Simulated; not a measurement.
## HgTe: alloy series

The parent structure is HgTe in the zinc blende structure (space group F-43m, No. 216; a = 6.5099 Å).

The other end (x = 1) is HgSb in the zinc blende structure (space group F-43m, No. 216; a hypothetical phase, not in the database extracts checked): 32.75 Å³/atom, gap zero; this end may not be an ambient phase.

Sb replaces a fraction x of Te; each row is one arrangement (x, atoms in the cell, starting space group or random), fully relaxed.

All numbers come from plane-wave PAW DFT at the PBEsol level (unnamed code 420 eV), spin-orbit coupling left out, earlier PAW set.

Notes on the quantities. deviation of the volume from the linear: Vegard-type) interpolation; mixing energy: to 0.01 eV only: unlike meshes or grids; against an end that may be hypothetical.

| change | deviation of the volume from the linear | mixing energy |
|---|---|---|
| x(Sb) = 0.25, 8 atoms, Amm2 | -0.2 % | 0.00 eV/atom |
| x(Sb) = 0.5, 4 atoms, P-4m2 | -0.6 % | 0.00 eV/atom |
| x(Sb) = 0.5, 8 atoms, P-4m2 | -0.3 % | 0.00 eV/atom |
| x(Sb) = 0.5, 8 atoms, Pmn2_1 | -0.3 % | +0.01 eV/atom |
| x(Sb) = 0.75, 8 atoms, P-43m | [?] | 0.00 eV/atom |

Problem. Estimate the withheld entry from the other rows, given that this cell stays cubic on relaxing while the other mixed cells distort.

Solution. 
- x(Sb) = 0.75, 8 atoms, P-43m, deviation of the volume from the linear: 0.0 %

These are small ordered cells, not random alloys; other orderings at the same x differ. With Hg and Te present, leaving out spin-orbit coupling can change the band edges. Whether these cells are dynamically stable was not tested. All final runs are without spin polarisation. An odd electron count without spin: Hg4SbTe3, HgSb, Hg2SbTe and Hg4Sb3Te. HgTe is a zero-gap semimetal with inverted bands in reality too, so a zero gap is not in itself an error of the functional here.
